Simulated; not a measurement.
A bare Ni wire along [110], 9 atoms a period, stretched and compressed along its axis from its relaxed period of 2.421 Å, atoms relaxed at each length.

These are PBE (plane waves to 420 eV, PAW) values and carry that method's errors. Mesh 1×1×26. Collinear spin, started with parallel moments, and moments remain. Periodic along z alone, with about 11 Å of vacuum beside it. An idealised model, cut from the bulk lattice. Only distortions within the start's symmetry and period were free. No Hubbard term is applied. Fermi–Dirac width 0.05 eV. Buckling under compression is shut out by symmetry and the short period. Energies are free energies at a Fermi–Dirac width of 0.05 eV, from the unstrained cell.

| strain (%) | energy (meV a period) | axial force (nN) |
|---|---|---|
| -3.0 | +98 | -4.60 |
| -1.5 | +23 | -2.11 |
| 0.0 | 0 | +0.01 |
| +1.5 | ___ | ___ |
| +3.0 | ___ | ___ |
| +6.0 | +272 | +5.27 |

### Question
Complete the blanks.

### Answer

- +3.0, energy (meV a period): +77
- +3.0, axial force (nN): +3.17
- +1.5, energy (meV a period): +21
- +1.5, axial force (nN): +1.75
